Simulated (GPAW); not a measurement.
## GPAW on MnS (Fm-3m, 4 atoms in the cell)

A self-consistent loop that failed, and attempts to fix it. Method: DFT LDA (Perdew-Wang 92), plane waves, GPAW PAW datasets LDA (gpaw-data 1.0.1).

Input:

```python
from ase import Atoms
from ase.units import GPa
from gpaw import GPAW

atoms = Atoms(['Mn', 'Mn', 'S', 'S'],
              cell=[[5.350500, 2.675250, 2.675250],
                    [2.675250, 5.350500, 2.675250],
                    [2.675250, 2.675250, 5.350500]],
              scaled_positions=[[0.000000, 0.000000, 0.000000],
                                [0.500000, 0.500000, 0.500000],
                                [0.250000, 0.250000, 0.250000],
                                [0.750000, 0.750000, 0.750000]],
              pbc=True)

atoms.set_initial_magnetic_moments([5.0, -5.0, 0.0, 0.0])

calc = GPAW(spinpol=True,
            mode={'name': 'pw', 'ecut': 850},
            xc='LDA',
            kpts={'size': (4, 4, 4), 'gamma': True},
            occupations={'name': 'fermi-dirac', 'width': 0.01},
            nbands=-4,
            convergence={'density': 1e-05, 'bands': -2},
            symmetry={'symmorphic': False, 'tolerance': 0.0005},
            maxiter=120)

atoms.calc = calc

energy = atoms.get_potential_energy()
print('Energy (eV):', round(energy, 6))
forces = atoms.get_forces()
print('Forces (eV/Ang):')
print(forces.round(5))
stress = atoms.get_stress()
print('Stress (GPa, Voigt):', (stress / GPa).round(4))
```

Log, with long lists cut:

```
     iter     time        total  log10-change:  magmom
                         energy   eigst   dens
iter:   1 --:--:--   -31.344106   +0.43           -0.0000
iter:   2 --:--:--   -31.449763   -0.30  -1.33    -0.0000
iter:   3 --:--:--   -31.265750   -0.79  -1.37    +0.0000
iter:   4 --:--:--   -31.353128   -1.14  -1.61    +0.0000
iter:   5 --:--:--   -31.289881   -1.44  -1.94    +0.0000
iter:   6 --:--:--   -31.345416   -1.75  -2.23    +0.0000
iter:   7 --:--:--   -31.278958   -1.97  -2.22    +0.0000
iter:   8 --:--:--   -31.288379   -3.07  -2.62    +0.0000
iter:   9 --:--:--   -31.281963c  -2.95  -2.62    +0.0000
iter:  10 --:--:--   -31.282221c  -3.56  -2.88    +0.0000
iter:  11 --:--:--   -31.280583c  -2.99  -3.03    -0.0000
   [... lines left out ...]
iter: 119 --:--:--   -31.280744c  -6.14  -13.69c   +0.0000
iter: 120 --:--:--   -31.280744c  -6.30  -13.89c   +0.0000

Did not converge!

Here are some tips:

1) Make sure the geometry and spin-state is physically sound.
2) Use less aggressive density mixing.
3) Solve the eigenvalue problem more accurately at each scf-step.
4) Use a smoother distribution function for the occupation numbers.
5) Try adding more empty states.
6) Use enough k-points.
7) Don't let your structure optimization algorithm take too large steps.
8) Solve the Poisson equation more accurately.
9) Better initial guess for the wave functions.

See details here:

    https://gpaw.readthedocs.io/documentation/convergence.html
Traceback (most recent call last):
   [... frames left out ...]
gpaw.KohnShamConvergenceError: Did not converge!  See text output for help.
```

Which changes of the SCF settings fix it?

This is not unique; one that fits is Convergence came with: eigensolver: default → cg; eigensolver: default → {name: rmm-diis, niter: 5}; eigensolver: default → {name: davidson, niter: 3}.

| change | ending | iterations | energy (eV/atom) | net moment (μB/atom) |
|---|---|---|---|---|
| eigensolver: default → cg | converged | 33 | -7.8202 | 0.00 |
| eigensolver: default → {name: rmm-diis, niter: 5} | converged | 46 | -7.8202 | 0.00 |
| eigensolver: default → {name: davidson, niter: 3} | converged | 31 | -7.8202 | 0.00 |
| mixer.method: default → sum2 | not converged | 120 | – | – |
| occupations.width: 0.01 eV → 0.2 eV | not converged | 120 | – | – |

The starting cell has typed, rounded lattice constants, without a prior relaxation at this level. Its lattice was rescaled by a random factor within 2.5 % of one.
